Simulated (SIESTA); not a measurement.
SIESTA run on a (110) slab of CdS (cut from a parent of space group no. 216; 8 atoms in the cell): self-consistent single point.

Method of the run: SIESTA 5.4.2 with GGA PBE, numerical atomic orbitals DZP, PseudoDojo PBE standard norm-conserving potentials (rewritten from UPF to PSML).

The change in words: vacuum of 6 angstrom (first run: 14 Å). Reference geometry:
```
CELL_PARAMETERS angstrom
      5.79090     0.00000     0.00000
      0.00000     4.09478     0.00000
      0.00000     0.00000    20.14209
ATOMIC_POSITIONS crystal
  Cd 0.00000 0.25000 0.44918
  Cd 0.50000 0.75000 0.34753
  Cd 0.00000 0.25000 0.65247
  Cd 0.50000 0.75000 0.55083
  S  0.25000 0.25000 0.34753
  S  0.75000 0.75000 0.44918
  S  0.25000 0.25000 0.55083
  S  0.75000 0.75000 0.65247
```

Reference input (self-consistent single point, DFT, GGA PBE, numerical atomic orbitals DZP, PseudoDojo PBE standard norm-conserving potentials (rewritten from UPF to PSML)): XC.functional = GGA; XC.authors = PBE; potentials = PseudoDojo PBE standard; PAO.BasisSize = DZP; PAO.EnergyShift = 0.01 Ry; MeshCutoff = 300 Ry; kgrid.MonkhorstPack = 4 6 1; OccupationFunction = FD; ElectronicTemperature = 0.02 eV; MaxSCFIterations = 150; SCF.Mixer.Method = Broyden; SCF.Mixer.Weight = 0.2. This run's input differs from it in these lines:

```diff
@@ -14,3 +14,3 @@
      0.000000000    7.738022189    0.000000000
-     0.000000000    0.000000000   38.063037457
+     0.000000000    0.000000000   22.945222791
 %endblock LatticeVectors
@@ -18,10 +18,10 @@
 %block AtomicCoordinatesAndAtomicSpecies
-     0.000000000    1.023696250    9.047404742  1
-     2.895450000    3.071088750    7.000001375  1
-     0.000000000    1.023696250   13.142090625  1
-     2.895450000    3.071088750   11.094787968  1
-     1.447725000    1.023696250    7.000001375  2
-     4.343175000    3.071088750    9.047404742  2
-     1.447725000    1.023696250   11.094787968  2
-     4.343175000    3.071088750   13.142090625  2
+     0.000000000    1.023696250    5.047405687  1
+     2.895450000    3.071088750    2.999994498  1
+     0.000000000    1.023696250    9.142094502  1
+     2.895450000    3.071088750    7.094780450  1
+     1.447725000    1.023696250    2.999994498  2
+     4.343175000    3.071088750    5.047405687  2
+     1.447725000    1.023696250    7.094780450  2
+     4.343175000    3.071088750    9.142094502  2
 %endblock AtomicCoordinatesAndAtomicSpecies
```

Output, abridged:

```
        iscf     Eharris(eV)        E_KS(eV)     FreeEng(eV)     dDmax    Ef(eV) dHmax(eV)
   scf:    1   -20235.221497   -20263.829797   -20263.829797  1.550853 -3.392084 12.557786
   scf:    2   -20281.835762   -20273.909281   -20273.909281  0.228067 -3.064944  6.387213
   scf:    3   -20278.148013   -20276.891795   -20276.891795  0.214177 -3.344278  0.637189
   scf:    4   -20276.932954   -20276.914035   -20276.914035  0.012699 -3.418969  0.492700
   scf:    5   -20276.946759   -20276.934763   -20276.934763  0.029185 -3.529559  0.102711
   [... 2 lines left out ...]
   scf:    8   -20276.936187   -20276.936135   -20276.936135  0.002258 -3.576877  0.009802
   scf:    9   -20276.936142   -20276.936139   -20276.936139  0.000370 -3.578510  0.002704
   scf:   10   -20276.936140   -20276.936140   -20276.936140  0.000130 -3.579166  0.000762
   scf:   11   -20276.936140   -20276.936140   -20276.936140  0.000040 -3.579283  0.000545
SCF Convergence by DM+H criterion
max |DM_out - DM_in|         :     0.0000402543
max |H_out - H_in|      (eV) :     0.0005446937
SCF cycle converged after 11 iterations

Using DM_out to compute the final energy and forces

siesta: E_KS(eV) =           -20276.9361

siesta: E_KS - E_eggbox =    -20276.9361

siesta: Atomic forces (eV/Ang):
     1    0.151163   -0.000000   -0.155285
     2   -0.987485   -0.000000    0.915967
     3   -0.987685    0.000000   -0.915615
     4    0.150984    0.000000    0.154915
     5    0.562180    0.000000   -0.765881
     6    0.272398   -0.000000   -0.444690
     7    0.272618   -0.000000    0.444226
     8    0.562360    0.000000    0.766301
   Tot   -0.003468   -0.000000   -0.000062
   Max    0.987685
   Res    0.502968    sqrt( Sum f_i^2 / 3N )
   Max    0.987685    constrained

   [... lines left out ...]
siesta: FreeEng =    -20276.936140
siesta: Cell volume =        287.919170 Ang**3
siesta:          -6.18188709        -11.24126353  kBar
   [... lines left out ...]

mulliken: Qtot =      104.000

Mulliken Atomic Populations:
Atom #   charge [q] valence [e]  Species
     1     0.294800   19.705200  Cd
     2     0.361788   19.638212  Cd
     3     0.361791   19.638209  Cd
     4     0.294798   19.705202  Cd
     5    -0.367172    6.367172  S
     6    -0.289415    6.289415  S
     7    -0.289416    6.289416  S
     8    -0.367174    6.367174  S
 Total    -0.000000
```

The run converged in 11 iterations. Against the reference run the free energy goes down by 1.2 meV/atom, the largest force hardly changes (1.356 to 1.347 eV/Å) and the gap on the mesh moves little (1.386 to 1.391 eV).

The starting cell has typed, rounded lattice constants, without a prior relaxation at this level. The slab is cut from that crystal, and its faces are unrelaxed. Its lattice was rescaled by up to half a per cent. Spin polarisation is off, though cut faces can carry moments; a gap of a slab can lie between surface states. Values carry the incompleteness of an atom-centred basis. Forces in this geometry exceed 1 eV/Å.
